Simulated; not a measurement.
Response to strain in MgSe

Consider MgSe in the rock salt structure (space group Fm-3m, No. 225; a = 5.472 Å). Axes: x, y, z lie along the cube axes.

Strains are applied to the cell and any free atomic positions relax; under biaxial strain the out-of-plane vector relaxes too.

All numbers come from r2SCAN (plane waves to 500 eV, PAW, no spin-orbit coupling).

```json
[
 {"variant": "base", "smallest direct gap": "3.44 eV", "band gap": "2.48 eV", "volume per atom": "20.48 Å³"},
 {"variant": "biaxial strain −4.29 %, plane normal [110], relaxed out of plane", "smallest direct gap": "___", "band gap": "___", "volume per atom": "___"},
 {"variant": "isotropic strain −1.91 %", "smallest direct gap": "3.87 eV", "band gap": "2.58 eV", "volume per atom": "19.33 Å³"},
 {"variant": "isotropic strain −1.46 %", "smallest direct gap": "3.76 eV", "band gap": "2.55 eV", "volume per atom": "19.60 Å³"},
 {"variant": "isotropic strain +1.44 %", "smallest direct gap": "3.14 eV", "band gap": "2.40 eV", "volume per atom": "21.38 Å³"},
 {"variant": "uniaxial strain ε_zz = −1.50 %", "smallest direct gap": "3.52 eV", "band gap": "2.43 eV", "volume per atom": "20.18 Å³"},
 {"variant": "uniaxial strain ε_zz = +0.42 %", "smallest direct gap": "3.40 eV", "band gap": "2.45 eV", "volume per atom": "20.57 Å³"},
 {"variant": "tensor shear ε_xy = −1.51 %", "smallest direct gap": "3.27 eV", "band gap": "2.30 eV", "volume per atom": "20.48 Å³"},
 {"variant": "tensor shear ε_xz = +2.88 %", "smallest direct gap": "3.09 eV", "band gap": "2.08 eV", "volume per atom": "20.47 Å³"},
 {"variant": "tensor shear ε_yz = +0.72 %", "smallest direct gap": "3.36 eV", "band gap": "2.40 eV", "volume per atom": "20.48 Å³"}
]
```

Some entries are withheld; estimate them.


- biaxial strain −4.29 %, plane normal [110], relaxed out of plane, smallest direct gap: 3.38 eV
- biaxial strain −4.29 %, plane normal [110], relaxed out of plane, band gap: 1.89 eV
- biaxial strain −4.29 %, plane normal [110], relaxed out of plane, volume per atom: 19.27 Å³

No phonon test of stability was made.

The program is a first-principles code.
